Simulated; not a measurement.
The reference is ZrSe2 in the CdI2 type structure (space group P-3m1, No. 164; a = 3.735 Å, c = 6.032 Å; layered, stacked along the Cartesian z axis).

Calculations: unnamed code, PBE-D3(BJ), PAW, cutoff 420 eV, without spin-orbit coupling.

Before the change:

```
Quantity            Value
---------------  --------
Gap character      absent
Band gap             zero
Volume per atom  24.29 Å³
```

It is then changed as follows: O takes the place of Se on all its sites, then cell and atoms are relaxed.

Tabulated Pauling electronegativity and covalent radius: Se 2.55, 1.20 Å; O 3.44, 0.66 Å.

**Question.** Predict the new gap character.

**Answer.** The gap character goes from absent to indirect, K–Γ (65 % along) → K.

**Question.** What does the calculation give for the band gap after the change?

**Answer.** The band gap changes from zero to 3.97 eV.

**Question.** What does the calculation give for the volume per atom after the change?

**Answer.** The volume per atom decreases by 10.15 Å³, from 24.29 Å³ to 14.14 Å³.

Stability against distortions was not tested. As relaxed here, ZrO2 is a hypothetical phase, not in the database extracts checked. All final runs are without spin polarisation. Gaps under 0.05 eV, about the width of the smearing, are given as zero. The zero or small gap of ZrSe2 can change with the level of theory.
